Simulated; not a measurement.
PbTe: tensor shear ε_xz = −0.83 %

Consider PbTe in the rock salt structure (space group Fm-3m, No. 225; a = 6.570 Å). Axes: x, y, z lie along the cube axes.

Modification: a pure shear with ε_xz = ε_zx = -0.0083; the atoms relax in the strained cell.

Calculations: PBE (plane waves to 420 eV, PAW, no spin-orbit coupling). Γ-centred 9×9×9 mesh, Fermi–Dirac width 0.05 eV.

- Shortest interatomic distance = 3.285 Å (base 3.285 Å)
- Energy relative to the base (free energy F) = +0.4 meV/atom
- Pressure (mean of the normal stresses, compression positive) = -0.01 GPa (base -0.01 GPa)
- Band gap = 0.75 eV (base 0.83 eV)
- Gap character = indirect, S → R
- Smallest direct gap = 0.82 eV (base 0.83 eV)
- Valley order (the lowest conduction-band minima on the path, energy above the VBM, named in the base's zone) = L along [111] 0.75 eV; L along [11-1] 0.83 eV; a point along [101], about 0.5 Å⁻¹ from Γ 1.27 eV; a point along [10-1], about 0.5 Å⁻¹ from Γ 1.39 eV (base L along ⟨111⟩ 0.83 eV; a point along ⟨110⟩, about 0.5 Å⁻¹ from Γ 1.36 eV; a point along ⟨100⟩, about 0.3 Å⁻¹ from Γ 1.81 eV)
- Stress (xx, yy, zz, yz, xz, xy; compression positive) = (-0.01, -0.01, -0.01, 0.00, 0.24, 0.00) GPa

Cost of the whole job for the changed cell (relaxation, final SCF and bands): very roughly 40 core-seconds.

With Pb and Te present, leaving out spin-orbit coupling can change the band edges. No phonon test of stability was made. k-point labels follow each cell's own Brillouin zone.

The program is a quantum-chemistry and plane-wave code.
